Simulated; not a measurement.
Cost and result by functional for the adsorption energy of SiH3 on the 1x1 (110) surface of bcc W, one in a 2x2 cell, started at the site 'hollow W-W-W', in the program (plane waves, PAW). Single points on the PBE structure, on one kind of machine; costs are rough ratios of the slab run's core time (references not counted) to the cheapest single point. r2SCAN's cost holds its higher cutoff (500 against 420 eV). Differences are taken against r2SCAN for comparison alone: no measured value is at hand, so the table doesn't rank accuracy.

Set-up: 20 atoms, 6.6 Å thick at the start under the adsorbate (thin: gaps and levels are the slab's own); mesh 6x6x1; 0.1 eV smearing; dipole correction on; 8 atoms held, the rest relaxed; no symmetry held; no spin, no spin-orbit, no U, no dispersion correction. At the end it is bonded to 3 W. In PBE it is, or lies within 0.03 eV of, the lowest of the starts that converged. These notes are the PBE run's. Adsorption energies are against SiH4(g) − ½ H2(g). A negative adsorption energy means that the adsorbate is more stable on the surface than in its reference.

```tsv
functional	relative cost	adsorption energy (eV)	less r2SCAN (eV)
RPBE	1	-1.94	0.62
r2SCAN	2	-2.55	0.00
PBE (the relaxed run's value)	–	-2.32	0.24
```

The values span 0.62 eV, while the single points' costs differ by a factor of roughly 2. Differences are of unrounded values.

The program is a first-principles code.
